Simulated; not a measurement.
A free linear chain of Ge atoms, off equilibrium:

```yaml
crystal:
  lattice:
    - [11.00000, 0.00000, 0.00000]
    - [0.00000, 11.00000, 0.00000]
    - [0.00000, 0.00000, 4.60000]
  atoms:
    - { symbol: Ge, position: [0.50000, 0.50000, 0.00000] }
    - { symbol: Ge, position: [0.50000, 0.50000, 0.48000] }
```

Method: PBE (plane waves to 420 eV, PAW). Mesh 1×1×66. No spin polarisation, so a magnetic state wasn't tested. It repeats along c; a and b span vacuum. A hypothetical model. Values not marked SOC lack spin–orbit coupling. Fermi–Dirac width 0.02 eV.

Question: What forces act on the atoms (eV/Å, in the order given)?

Answer: 
```csv
atom,Fx,Fy,Fz
Ge1,0.000,0.000,-1.511
Ge2,0.000,0.000,1.511
```
